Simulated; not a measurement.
SnO2: response to strain

The parent structure is SnO₂ in the rutile structure (space group P4_2/mnm, No. 136; a = 4.8276 Å, c = 3.2379 Å). Axes: x, y, z lie along a, b, c of the conventional cell.

Strains are applied to the cell and any free atomic positions relax; under stress the whole cell relaxes.

Levels (PAW, earlier PAW set): PBE (420 eV, no spin-orbit coupling); PBEsol (420 eV, scalar-relativistic without spin-orbit coupling).

The base cell above is that of PBE; each level relaxes its own structures.

Notes on the quantities. energy relative to the base: free energy F.

| case | energy relative to the base, PBE | energy relative to the base, PBEsol |
|---|---|---|
| isotropic strain +3.67 % | +72 meV/atom | +78 meV/atom |
| uniaxial strain ε_zz = −0.67 % | +0.7 meV/atom | (withheld) |
| uniaxial strain ε_zz = +3.48 % | +16 meV/atom | (withheld) |
| uniaxial stress, 8 GPa tension along x | +21 meV/atom | +20 meV/atom |
| strain tensor (xx, yy, zz, yz, xz, xy) = (+0.50, +1.55, −3.50, −0.08, +0.79, +0.36) % | +16 meV/atom | +17 meV/atom |
| strain tensor (xx, yy, zz, yz, xz, xy) = (−1.01, −0.28, −0.67, +0.87, +1.56, +0.16) % | +7.3 meV/atom | (withheld) |
| tensor shear ε_yz = +3.83 % | +19 meV/atom | +20 meV/atom |
| uniaxial stress, 3 GPa tension along z | +1.3 meV/atom | (withheld) |

Task: Some entries are withheld; estimate them.

Result: 
- uniaxial strain ε_zz = −0.67 %, energy relative to the base, PBEsol: +0.7 meV/atom
- uniaxial strain ε_zz = +3.48 %, energy relative to the base, PBEsol: +17 meV/atom
- strain tensor (xx, yy, zz, yz, xz, xy) = (−1.01, −0.28, −0.67, +0.87, +1.56, +0.16) %, energy relative to the base, PBEsol: +7.5 meV/atom
- uniaxial stress, 3 GPa tension along z, energy relative to the base, PBEsol: +1.2 meV/atom

The two levels differ by at most about 5.6 meV/atom. Near ties aside, they put the cases in the same order.

Stability under load was not tested beyond the relaxation. All final runs are without spin polarisation.
